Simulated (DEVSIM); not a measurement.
Structure: Al/ZrO2/p-Si capacitor, at 300 K.

| layer (left to right) | material | thickness (nm) | Na (cm⁻³) |
|---|---|---|---|
| 1 | ZrO2 | 3.20 | - |
| 2 | Si | 2600 | 2.4e16 |

Metal gate on the left, work function 4.1 eV. Fixed charge at the semiconductor interface 3.9e11 cm⁻² (in units of +e); no interface traps.

The device is made up for the run: typed textbook-type constants, with dimensions and the other settings drawn at random. Values at 300 K.

| parameter | ZrO2 | Si |
|---|---|---|
| gap (eV) | 5.7 | 1.124 |
| affinity (eV) | 2.6 | 4.05 |
| permittivity | 25 | 11.7 |
| Nc (cm⁻³) | - | 2.86e19 |
| Nv (cm⁻³) | - | 3.1e19 |

DEVSIM, 1D Poisson equation in equilibrium, Boltzmann statistics, complete ionisation; no quantum confinement or tunnelling. Metal contacts follow the ideal Schottky-Mott rule: no Fermi-level pinning, no interface dipoles.

Question: Tabulate band edges, carrier densities and field at -0.4 V on the gate.

Answer: Energies count from the Fermi level of the right contact; mesh points crowd at the junctions.

| x (μm) | Ec (eV) | Ev (eV) | n (cm⁻³) | p (cm⁻³) | field (V/cm) |
|---|---|---|---|---|---|
| 0.000 | 1.900 | -3.800 | < 1e2 | < 1e2 | -780 |
| 0.0009165 | 1.900 | -3.800 | < 1e2 | < 1e2 | -780 |
| 0.001964 | 1.900 | -3.800 | < 1e2 | < 1e2 | -780 |
| 0.002933 | 1.900 | -3.800 | < 1e2 | < 1e2 | -780 |
| 0.004485 | 0.457 | -0.667 | 6.0e11 | 2.0e8 | 58000 |
| 0.007021 | 0.472 | -0.652 | 3.4e11 | 3.4e8 | 57000 |
| 0.01218 | 0.501 | -0.623 | 1.1e11 | 1.1e9 | 55000 |
| 0.02823 | 0.585 | -0.539 | 4.3e9 | 2.7e10 | 49000 |
| 0.05538 | 0.705 | -0.419 | 4.1e7 | 2.9e12 | 39000 |
| 0.1107 | 0.866 | -0.258 | 81000 | 1.4e15 | 19000 |
| 0.2233 | 0.937 | -0.187 | 5200 | 2.3e16 | 610 |
| 0.5929 | 0.939 | -0.185 | 4800 | 2.4e16 | ≈ 0 |
| 1.205 | 0.939 | -0.185 | 4800 | 2.4e16 | ≈ 0 |
| 1.897 | 0.939 | -0.185 | 4800 | 2.4e16 | ≈ 0 |
| 2.330 | 0.939 | -0.185 | 4800 | 2.4e16 | ≈ 0 |
| 2.470 | 0.939 | -0.185 | 4800 | 2.4e16 | ≈ 0 |
| 2.538 | 0.939 | -0.185 | 4800 | 2.4e16 | ≈ 0 |
| 2.572 | 0.939 | -0.185 | 4800 | 2.4e16 | ≈ 0 |
| 2.592 | 0.939 | -0.185 | 4800 | 2.4e16 | ≈ 0 |
| 2.598 | 0.939 | -0.185 | 4800 | 2.4e16 | ≈ 0 |
| 2.601 | 0.939 | -0.185 | 4800 | 2.4e16 | ≈ 0 |
| 2.603 | 0.939 | -0.185 | 4800 | 2.4e16 | ≈ 0 |
